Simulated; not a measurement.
Smallest direct gap on the k points sampled of MgCdTe2 (R3m, No. 160, 4 atoms in the cell; start mp-1222019) at several levels of theory

No measured value is used here.

**Question.** Put these levels in order of the smallest direct gap on the k points sampled that they give for MgCdTe2 (R3m, No. 160, 4 atoms in the cell; start mp-1222019), smallest first: HSE06, PBE0, dielectric-dependent PBEsol hybrid.

**Answer.** dielectric-dependent PBEsol hybrid (2.08 eV), HSE06 (2.24 eV), PBE0 (2.85 eV)

Computed values are for a static lattice. Spin–orbit coupling is included only where a level's name says +SOC; with heavier elements it mostly lowers gaps and can invert bands.  The dielectric-dependent PBEsol hybrid took an exact-exchange fraction of 0.142 (1/ε∞ as computed). Values are at the PBEsol cell. The program's density-functional and Hartree–Fock values are scalar-relativistic unless marked +SOC, with PAW data made under PBE.

A start named mp-… is a Materials Project structure, which need not be a measured phase.
